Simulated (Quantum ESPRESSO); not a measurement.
A self-consistent single point of a (001) slab of Sc (cut from a parent of space group no. 194; 4 atoms in the cell) with Quantum ESPRESSO.

Method of the run: PBE, SSSP 1.1.2 efficiency (PBE) pseudopotentials (plane waves; Quantum ESPRESSO).

The change in words: vacuum of 5 angstrom (first run: 14 Å). Reference geometry:
```
CELL_PARAMETERS angstrom
      3.27279     0.00000     0.00000
     -1.63639     2.83432     0.00000
      0.00000     0.00000    21.99890
ATOMIC_POSITIONS crystal
  Sc 0.33333 0.66667 0.31820
  Sc 0.66667 0.33333 0.43940
  Sc 0.33333 0.66667 0.56060
  Sc 0.66667 0.33333 0.68180
```

Reference input (self-consistent single point, DFT, PBE, plane waves, SSSP 1.1.2 efficiency (PBE) pseudopotentials): ecutwfc = 60 Ry; occupations = smearing; smearing = fd; degauss = 0.0073499 Ry; mixing_mode = local-TF; potentials = {Sc: Sc_ONCV_PBE-1.0.oncvpsp.upf}; K_POINTS = automatic 12 12 1 0 0 0; conv_thr = 1e-11 Ry; mixing_beta = 0.3. This run's input differs from it in these lines:

```diff
@@ -25,6 +25,6 @@
 ATOMIC_POSITIONS {angstrom}
-Sc    0.0000000000    1.8895454717    7.0000059822
-Sc    1.6363943801    0.9447727359    9.6662946611
-Sc    0.0000000000    1.8895454717   12.3326053389
-Sc    1.6363943801    0.9447727359   14.9988940178
+Sc    0.0000000000    1.8895454717    2.4999981357
+Sc    1.6363943801    0.9447727359    5.1662910456
+Sc    0.0000000000    1.8895454717    7.8325969544
+Sc    1.6363943801    0.9447727359   10.4988898643
 K_POINTS {automatic}
@@ -34,3 +34,3 @@
   -1.6363943801     2.8343182076     0.0000000000
-   0.0000000000     0.0000000000    21.9989000000
+   0.0000000000     0.0000000000    12.9988880000
```

Output (repeated stretches shortened):

```
     Self-consistent Calculation

     iteration #  1     ecut=    60.00 Ry     beta= 0.30

     total energy              =    -367.38634976 Ry
     estimated scf accuracy    <       2.18437695 Ry

     iteration #  2     ecut=    60.00 Ry     beta= 0.30

     total energy              =    -367.29120381 Ry
     estimated scf accuracy    <       1.10250240 Ry

     iteration #  3     ecut=    60.00 Ry     beta= 0.30

     total energy              =    -367.35652756 Ry
     estimated scf accuracy    <       0.18268936 Ry

   [... 22 blocks of this kind left out ...]

     iteration # 26     ecut=    60.00 Ry     beta= 0.30

     total energy              =    -367.38013653 Ry
     estimated scf accuracy    <          8.1E-11 Ry

     iteration # 27     ecut=    60.00 Ry     beta= 0.30
     End of self-consistent calculation

     the Fermi energy is     7.2619 ev

!    total energy              =    -367.38013653 Ry
     estimated scf accuracy    <          8.4E-13 Ry
     smearing contrib. (-TS)   =      -0.01953719 Ry
     internal energy E=F+TS    =    -367.36059934 Ry

     convergence has been achieved in  27 iterations

     Forces acting on atoms (cartesian axes, Ry/au):

     atom    1 type  1   force =    -0.00000000    0.00000000   -0.00096781
     atom    2 type  1   force =     0.00000000    0.00000000   -0.00998652
     atom    3 type  1   force =     0.00000000    0.00000000    0.00998652
     atom    4 type  1   force =     0.00000000   -0.00000000    0.00096781

     Total force =     0.014189     Total SCF correction =     0.000004

          total   stress  (Ry/bohr**3)                   (kbar)     P=      -15.25
  -0.00001284   0.00000000   0.00000000           -1.89        0.00        0.00
   0.00000000  -0.00001284   0.00000000            0.00       -1.89        0.00
   0.00000000   0.00000000  -0.00028535            0.00        0.00      -41.98

   JOB DONE.
```

The run converged in 27 iterations. Against the reference run the free energy goes down by 71.8 meV/atom and the largest force goes from 0.246 to 0.257 eV/Å. The full log also holds: “c_bands:  2 eigenvalues not converged”.

The starting cell comes from a database of computed structures (which also holds hypothetical and non-ambient phases and stackings), without a prior relaxation at this level. The slab is cut from that crystal, and its faces are unrelaxed. Its lattice was rescaled in the plane by a random factor within 2.5 % of one.

Cost on one core of a shared machine: roughly 80 s.
